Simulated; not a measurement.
Cell and atoms of amorphous In₉Ga₉Zn₉O₃₈Si: The frame is taken from the quench, at a set temperature of 300 K (mean kinetic temperature of the stretch 336 K), run with the CHGNet potential and a short-range wall. O atoms were pushed apart under 1.9 Å during the dynamics, to hinder bonds among them. The volume is set by the preparation, not predicted. It is a model cell: composition and starting density were chosen by hand, and all elements were melted together. The stretch lasted under a few ps.

```
CELL_PARAMETERS angstrom
      9.42978     0.00000     0.00000
      0.00000     9.42978     0.00000
      0.00000     0.00000     9.42978
ATOMIC_POSITIONS crystal
  In 0.65540 0.61847 0.63083
  In 0.22985 0.91917 0.36834
  In 0.06547 0.50274 0.91772
  In 0.42873 0.92109 0.70367
  In 0.31658 0.57707 0.46710
  In 0.78235 0.24808 0.30945
  In 0.10848 0.81388 0.74250
  In 0.16470 0.32064 0.26068
  In 0.59848 0.93156 0.25224
  Ga 0.87355 0.82236 0.46501
  Ga 0.97338 0.15224 0.85469
  Ga 0.96098 0.47851 0.56132
  Ga 0.28631 0.66572 0.11577
  Ga 0.30872 0.27741 0.73226
  Ga 0.78191 0.42567 0.00513
  Ga 0.04461 0.13344 0.54160
  Ga 0.78150 0.93041 0.78806
  Ga 0.41592 0.36113 0.06120
  Zn 0.34597 0.57072 0.80266
  Zn 0.71071 0.27310 0.62650
  Zn 0.94026 0.00796 0.18499
  Zn 0.61408 0.57785 0.25796
  Zn 0.60242 0.13271 0.95956
  Zn 0.41762 0.17855 0.43801
  Zn 0.86279 0.73978 0.08750
  Zn 0.02742 0.61145 0.28514
  Zn 0.57372 0.73502 0.97618
  O  0.94060 0.31392 0.95490
  O  0.72523 0.05037 0.10962
  O  0.65955 0.75235 0.15567
  O  0.79256 0.45840 0.68124
  O  0.61469 0.25586 0.45110
  O  0.40737 0.85833 0.10065
  O  0.97451 0.20872 0.21310
  O  0.51258 0.69155 0.78400
  O  0.79660 0.12155 0.75353
  O  0.20571 0.68474 0.92441
  O  0.59838 0.94538 0.85807
  O  0.13218 0.47931 0.42657
  O  0.78107 0.98225 0.38947
  O  0.29408 0.77928 0.60557
  O  0.12734 0.51193 0.13708
  O  0.76958 0.44684 0.19695
  O  0.17785 0.99475 0.14785
  O  0.96899 0.80656 0.23312
  O  0.19593 0.14747 0.41869
  O  0.80183 0.79297 0.65410
  O  0.44189 0.96375 0.40811
  O  0.37387 0.42848 0.63789
  O  0.37557 0.34042 0.26112
  O  0.24521 0.71526 0.30272
  O  0.27073 0.95078 0.86270
  O  0.60555 0.35011 0.94391
  O  0.05887 0.58554 0.70482
  O  0.95890 0.94465 0.88961
  O  0.53826 0.62482 0.43284
  O  0.87711 0.62306 0.43620
  O  0.42299 0.14116 0.65416
  O  0.11782 0.18869 0.71474
  O  0.92819 0.27670 0.50720
  O  0.04744 0.92270 0.54850
  O  0.85624 0.60561 0.94207
  O  0.45137 0.56589 0.08675
  O  0.40466 0.14616 0.02784
  O  0.27694 0.37990 0.90046
  Si 0.30408 0.99490 0.03204
```

Level of theory: PBE, scalar-relativistic without spin-orbit coupling (plane waves to 420 eV, PAW). Sampling: the zone centre alone; Fermi-Dirac width 0.02 eV; no spin polarisation.

**Question.** What static pressure (without the ions' kinetic part) does the frame have on this sampling and cutoff?

**Answer.** 0.95 GPa

**Question.** Give the forces on the atoms.

**Answer.** 
```csv
atom,Fx,Fy,Fz
In1,-0.14,-0.32,-0.63
In2,-0.02,0.82,0.00
In3,0.02,0.09,-0.52
In4,0.70,0.50,0.05
In5,2.04,0.46,1.33
In6,-0.22,-0.34,0.27
In7,0.33,-0.61,0.94
In8,-2.20,-1.17,0.43
In9,-0.51,1.18,1.02
Ga10,0.15,0.98,-0.40
Ga11,-0.59,-0.42,-0.84
Ga12,0.24,0.55,0.36
Ga13,-0.29,0.94,-0.71
Ga14,-0.66,-1.51,0.22
Ga15,-1.17,-0.25,-0.86
Ga16,0.74,-1.10,0.01
Ga17,-0.19,0.38,0.10
Ga18,1.01,-0.01,-0.62
Zn19,0.11,0.00,-0.34
Zn20,0.38,-0.49,0.37
Zn21,0.02,0.24,-0.15
Zn22,0.31,-0.91,-0.40
Zn23,0.77,0.15,-0.16
Zn24,0.83,0.14,0.18
Zn25,-0.61,-0.33,-0.49
Zn26,-0.09,0.12,0.48
Zn27,-1.11,0.47,-0.54
O28,0.38,0.38,-0.45
O29,0.18,0.92,0.56
O30,1.60,-1.09,-0.55
O31,-0.48,-0.54,-0.32
O32,0.13,0.10,-0.64
O33,-0.52,0.84,-1.00
O34,0.29,-0.28,0.23
O35,0.30,-0.21,0.17
O36,0.54,1.38,-0.38
O37,0.29,-0.32,0.37
O38,0.00,-0.43,-0.11
O39,-1.62,-1.05,0.33
O40,0.34,-0.73,0.07
O41,-0.65,-0.40,-0.35
O42,0.25,-0.05,-0.47
O43,-0.55,0.08,0.84
O44,-0.42,0.67,-0.18
O45,0.27,0.89,0.89
O46,0.66,-0.39,-0.21
O47,-0.44,-0.08,-0.21
O48,0.59,0.56,-0.23
O49,0.14,2.11,-0.77
O50,1.04,-0.10,-0.54
O51,-0.22,-0.62,-0.13
O52,-0.39,0.78,0.86
O53,-0.48,-0.65,0.76
O54,0.36,-0.26,-0.23
O55,0.17,-0.07,-0.38
O56,-0.33,0.06,1.43
O57,0.07,0.15,0.15
O58,0.16,-0.37,0.33
O59,-0.08,0.26,1.47
O60,-1.53,1.39,-0.46
O61,-0.63,0.60,-0.99
O62,-0.39,-0.46,0.38
O63,0.19,-0.83,-0.10
O64,-0.96,-0.88,0.22
O65,0.24,0.07,0.79
Si66,1.66,-1.02,-0.26
```
(forces in eV/Å)
